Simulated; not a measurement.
Start of a relaxation of hcp Zr (0 0 1) on wurtzite ZnO (1 0 0) (film strained to the substrate, started from cuts of the bulks and a machine-learned relaxation), prepared with a machine-learned potential:

```
CELL_PARAMETERS angstrom
      5.29379     0.00000    -0.04835
      0.00000     3.27949    -0.01116
     -1.12798     1.00044    25.31428
ATOMIC_POSITIONS crystal
  Zn 0.45823 0.17952 0.03847
  Zn 0.00067 0.19623 0.11488
  O  0.84862 0.18924 0.04208
  O  0.37575 0.19225 0.11610
  Zn 0.51164 0.68257 0.15229
  Zn 0.03112 0.66530 0.22739
  O  0.89056 0.68388 0.15305
  O  0.41072 0.66613 0.22815
  Zn 0.54041 0.15581 0.26584
  Zn 0.05871 0.13052 0.34009
  O  0.91934 0.15453 0.26541
  O  0.43839 0.13825 0.34137
  Zn 0.56786 0.62829 0.37932
  Zn 0.08637 0.58586 0.45260
  O  0.94577 0.61965 0.37770
  O  0.46708 0.62627 0.45533
  Zn 0.59549 0.11715 0.49260
  Zn 0.10919 0.84548 0.56113
  O  0.96960 0.07448 0.48882
  O  0.58581 0.21344 0.57108
  Zr 0.21351 0.24812 0.65235
  Zr 0.67872 0.70631 0.62264
  Zr 0.79613 0.17052 0.73566
  Zr 0.31243 0.68057 0.75047
  Zr 0.25124 0.16175 0.84891
  Zr 0.77032 0.65553 0.85154
  Zr 0.92407 0.15385 0.96668
  Zr 0.40830 0.66639 0.94430
```

All values below come from PBE (plane waves to 420 eV, PAW). Scalar-relativistic, without spin–orbit coupling; the runs are not spin-polarised. Its k-point mesh 6×10×1, Fermi–Dirac width 0.05 eV.

Held fixed: cell quantities a, b, gamma; free forces relaxed under 0.04 eV/Å.

### Question
What does it relax into, and how much energy is released?

### Answer
The energy falls by 0.734 eV, and the end has space group P1.

```
CELL_PARAMETERS angstrom
      5.29377     0.00058     0.05038
      0.00000     3.27939    -0.02745
     -0.65675     0.87423    25.20068
ATOMIC_POSITIONS crystal
  Zn 0.45001 0.17591 0.03604
  Zn 0.99597 0.16185 0.11901
  O  0.84627 0.17997 0.04801
  O  0.37291 0.16329 0.11335
  Zn 0.49933 0.65568 0.15235
  Zn 0.00806 0.63973 0.22931
  O  0.87663 0.65470 0.15537
  O  0.38725 0.64321 0.22866
  Zn 0.50991 0.13584 0.26716
  Zn 0.02186 0.11394 0.33940
  O  0.88824 0.13214 0.26610
  O  0.40056 0.12699 0.34439
  Zn 0.52475 0.62133 0.38238
  Zn 0.04346 0.56841 0.44747
  O  0.90068 0.60602 0.37633
  O  0.41641 0.62497 0.46200
  Zn 0.54713 0.12777 0.50063
  Zn 0.06726 0.82994 0.54844
  O  0.91235 0.06626 0.48443
  O  0.57446 0.22690 0.58599
  Zr 0.24687 0.25379 0.63512
  Zr 0.74424 0.72683 0.63598
  Zr 0.89674 0.19727 0.74539
  Zr 0.40067 0.72652 0.73065
  Zr 0.39448 0.22632 0.83316
  Zr 0.89490 0.71509 0.85928
  Zr 0.92946 0.19089 0.97460
  Zr 0.41518 0.69635 0.93526
```
